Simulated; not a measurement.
## Band edges of rocksalt LiF (Fm-3m) under biaxial stress in the (111) plane

Cell and atoms are relaxed with PBEsol to each stress (compression positive); bands and masses by PBE, rigid bands (plane waves, PAW, scalar-relativistic). Strains are changes of length against the unloaded cell.

```xyz
2
Lattice="0.0000 2.0039 2.0039 2.0039 0.0000 2.0039 2.0039 2.0039 0.0000" Properties=species:S:1:pos:R:3 pbc="T T T"
Li     0.0000     0.0000     0.0000
F      2.0039     2.0039     2.0039
```

```csv
stress (GPa),strain [111] (%),strain [1−10] (%),gap (eV),mean mₑ*
-4.80,-1.29,3.16,8.637,0.88
-2.40,-0.60,1.47,8.945,0.89
-1.20,-0.29,0.70,9.089,0.90
0,0,0,9.223,0.91
1.20,0.26,-0.68,9.305,0.92
2.40,0.51,-1.31,9.381,0.92
3.60,0.75,-1.92,9.455,0.93
```

[111] is the normal of the loaded plane; [11−2] strains as [1−10]. Masses are conductivity masses at 300 K in electron masses, harmonic means over x, y and z.

### Question
From the two loads next to zero, find the biaxial modulus and the ratio of out-of-plane to in-plane strain.

### Answer
Between -1.20 and 1.20 GPa the strain along [1−10] changes by -1.38 % and that along [111] by 0.55 %. The modulus is 2.40/0.0138 = 174 GPa and the ratio of the strains 0.40 (PBEsol, atoms relaxed).

### Question
Is the response still linear at the largest tension?

### Answer
The modulus predicts 2.76 % at -4.80 GPa; the table has 3.16 %, so the crystal is softer there.

### Question
How fast does the gap move on either side of zero load?

### Answer
Under tension, (9.089 − 9.223) eV over -1.20 GPa = 112 meV/GPa, or about -19 eV per unit strain; under compression, (9.305 − 9.223) eV over 1.20 GPa = 68 meV/GPa, or about -12 eV per unit strain. The two slopes part by 44 meV/GPa; gaps are resolved to about 0.01 eV, which allows 17 meV/GPa, so they differ.

Masses are those of dilute carriers in rigid bands with one relaxation time, without polarons. Third decimals of gaps are kept for the arithmetic. Spin-orbit coupling is left out. Every relaxation keeps the rocksalt phase (space group R-3m under this load), so a transition, a distortion that breaks the symmetry or fracture can't show.
